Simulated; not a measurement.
# Y, element substitutions

The reference is Y in the hcp (Mg type) structure (space group P6_3/mmc, No. 194; a = 3.656 Å, c = 5.679 Å).

Each row replaces one element on all its sites; cell and atoms are relaxed within the hcp structure. For La this is a hypothetical phase: its stable form is double hcp.

Method: PBE, PAW, cutoff 420 eV, no SOC, earlier PAW set.

| change | c/a ratio | volume per atom |
|---|---|---|
| base | 1.553 | 32.86 Å³ |
| Y → La | (withheld) | (withheld) |
| Y → Tb | 1.605 | 32.48 Å³ |
| Y → Gd | 1.599 | 33.62 Å³ |

Task: Some entries are withheld; estimate them.

Result: 
- Y → La, c/a ratio: 1.623
- Y → La, volume per atom: 37.63 Å³

Other magnetic orders, which the real material may have, were not ruled out. The 4f electrons are in the valence with no U and their state was not checked, so volumes and moments can be off. No phonon test of stability was made. Spin-polarised in the final run: Tb and Gd, both ferromagnetic; the other runs are not.
